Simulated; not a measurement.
Worked example: zone-centre phonon calculation of Sr4P2O (I4/mmm, 7 atoms in the cell).

Level of theory: LDA (PW92), default PAW files made with PBE (plane waves).

```
CELL_PARAMETERS angstrom
     -2.41917     2.41917     8.03768
      2.41917    -2.41917     8.03768
      2.41917     2.41917    -8.03768
ATOMIC_POSITIONS crystal
  Sr 0.67506 0.67506 0.00000
  Sr 0.32494 0.32494 0.00000
  Sr 0.50000 0.00000 0.50000
  Sr 0.00000 0.50000 0.50000
  P  0.86494 0.86494 0.00000
  P  0.13506 0.13506 0.00000
  O  0.50000 0.50000 0.00000
```

Reference input (self-consistent single point, DFT, LDA (PW92), plane waves, default PAW files made with PBE): basis.ecutwfc = 420 eV; kpoints.mp_grid.grid = 7 7 7; hamiltonian.xc = lda; hamiltonian.pseudopotentials = {kind: paw} (the program's default PAW files); scf.occupations.method = fixed. This run's input differs from it in these lines:

Input:
```diff
@@ -16,3 +16,3 @@
 kpoints:
-  mp_grid: { grid: [7, 7, 7] }
+  mp_grid: { grid: [3, 3, 3] }
 hamiltonian:
@@ -22,6 +22,6 @@
   occupations: { method: fixed }
-output:
-  forces: true
-  eigenvalues: true
-  stress: true
+phonons:
+  method: dfpt
+  dielectric: true
+  rigid_motions: translations
```

The program printed (abridged):

```
SCF iter   1: F=—  HF=-15793.239642 eV  |F-HF|=—  |Δ(HF+E_count)|=         —  Δρ=8.67e-3  dr2=1.44e-1  ethr=1.77e-3  ⟨swp⟩=6.9  Hψ=2588  notcnv=0  defer=70
all-band conjugate gradients solve this SCF's bands
preconditioner: auto → Resta (q_TF=auto, 2.229 Å⁻¹)
SCF iter   2: F=—  HF=-15793.216000 eV  |F-HF|=—  |Δ(HF+E_count)|=   2.36e-2  Δρ=5.26e-3  dr2=3.31e-2  ethr=2.56e-4  ⟨swp⟩=3.7  Hψ=1004  notcnv=0  defer=69
   [... lines left out ...]
SCF iter   7: F=—  HF=-15793.208571 eV  |F-HF|=—  |Δ(HF+E_count)|=   5.27e-9  Δρ=2.41e-6  dr2=2.07e-8  ethr=7.68e-10  ⟨swp⟩=2.1  Hψ=674  notcnv=0  defer=66
SCF iter   8: F=—  HF=-15793.208571 eV  |F-HF|=—  |Δ(HF+E_count)|=   2.76e-9  Δρ=8.44e-7  dr2=3.53e-9  ethr=3.69e-11  ⟨swp⟩=3.6  Hψ=968  notcnv=0  defer=64
SCF iter   9: F=—  HF=-15793.208571 eV  |F-HF|=—  |Δ(HF+E_count)|=  4.78e-10  Δρ=2.58e-7  dr2=2.37e-10  ethr=6.30e-12  ⟨swp⟩=2.1  Hψ=628  notcnv=0  defer=62
SCF iter  10: F=-15793.208571 eV  HF=-15793.208571 eV  |F-HF|=0.00e0  |Δ(HF+E_count)|=  1.82e-12  Δρ=6.30e-8  dr2=1.23e-11  ethr=1.00e-12  ⟨swp⟩=22.1  Hψ=4332  notcnv=0
SCF 1 converged in 10 iterations: F = -15793.208571 eV  dr2 = 1.23e-11
DFPT response loops at q = (0, 0, 0) (fractional): preconditioner auto → Resta (q_TF=auto, 2.229 Å⁻¹)  ε∞=7.1 (no band partly filled) …
DFPT response loops at Γ: preconditioner auto → Resta (q_TF=auto, 2.229 Å⁻¹)  ε∞=7.1 (no band partly filled) …
── the response to a field inside a basis, on 6×6×8 k-points: an SCF that follows is theirs, and a resumed run solves both again ──
Crystal: 7 atoms, lattice volume = 188.158 Å³
   [... lines left out ...]
WARN: field response: ε∞ stands inside a basis, on 6×6×8 points …
Free energy (F): -15793.208571 eV
Fermi energy:    6.748740 eV
   [... lines left out ...]
        -55.01      1            12.3856
         20.68      1            10.3337
         58.03      1             0.2850
   [... 13 lines left out ...]
  optical modes at Γ + LO–TO along q̂ = [0.0000, 0.0000, 1.0000]:
      ω (cm⁻¹)  modes    IR ((D/Å)²/amu)
         20.68      2            20.6674
         60.99      2             0.0000
         68.02      1             0.0000
   [... 9 lines left out ...]
```

The run's two self-consistent calculations took 16 iterations in all, 10 of them in the first.

Summary of the result:
| Item | Value |
|---|---|
| Free energy E − TS (on the zero of these files) | -15793.2086 eV |
| Top of the valence band (on the code's own zero) | 6.75 eV |
| Gap on the k-point mesh | 1.19 eV |
| Zone-centre frequencies (cm⁻¹; negative means imaginary) | -55, 0, 0, 0, 21, 21, 61, 61, 68, 94, 94, 121, 121, 122, 162, 163, 163, 220, 232, 330, 330 |
| ε∞, from a field response solved on 6×6×8 k-points (xx, yy, zz) | 7.88, 7.88, 7.14 |
| Born charges from the same field response (mean of the diagonal, e) | Sr 2.42, Sr 2.42, Sr 2.41, Sr 2.41, P -3.30, P -3.30, O -3.08 |

The starting cell comes from a database of computed structures (which also holds hypothetical and non-ambient phases and stackings), without a prior relaxation at this level. Its lattice was rescaled by up to half a per cent. At this level the cell is stretched (pressure about -4.1 GPa) and forces of up to 0.06 eV/Å remain, so the imaginary mode, found on a coarse 3×3×3 mesh, doesn't show that the relaxed crystal is unstable. The frequencies listed for the zone centre hold no LO-TO term.

Cost on one core of a shared machine: roughly 6 min.
